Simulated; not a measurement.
**Hypothetical diamond Ta, response to strain**

Start from Ta in the diamond structure (space group Fd-3m, No. 227; a = 6.107 Å; a hypothetical phase, not in the database extracts checked; relaxed with 0.1 eV smearing). Axes: x, y, z lie along the cube axes.

Strains are applied to the cell and any free atomic positions relax; under biaxial strain the out-of-plane vector relaxes too.

Computed with PBE, no spin-orbit coupling.

Notes on the quantities. energy relative to the base: free energy F; pressure: mean of the normal stresses, compression positive.

```tsv
variant	energy relative to the base	volume per atom	pressure
base	0 meV/atom	28.46 Å³	0.0 GPa
biaxial strain +4.03 %, plane normal [001], relaxed out of plane	-0.906 eV/atom	16.46 Å³	54.2 GPa
isotropic strain +0.14 %	+0.1 meV/atom	28.58 Å³	-0.3 GPa
isotropic strain +3.28 %	+55 meV/atom	31.36 Å³	-5.7 GPa
isotropic strain +5.01 %	+124 meV/atom	32.96 Å³	-7.9 GPa
tensor shear ε_xz = −2.28 %	-31 meV/atom	28.45 Å³	-1.2 GPa
tensor shear ε_xy = −1.05 %	-6.9 meV/atom	28.46 Å³	-0.3 GPa
```

The biaxial row is no elastic response of the diamond structure: with the in-plane lattice held, the height of the two-atom cell fell from 3.05 to 1.63 Å and the cell collapsed into a much denser tetragonal structure (space group I4_1/amd), still under strong in-plane compression. No phonons were computed. The final runs are not spin-polarised. Under biaxial strain +4.03 %, plane normal [001], relaxed out of plane, tensor shear ε_xz = −2.28 % and tensor shear ε_xy = −1.05 % the cell ends below the base's energy or with stress of the wrong sign: the atoms slid into a distortion or the cell is elastically unstable, so the base is not a stable minimum at this level.
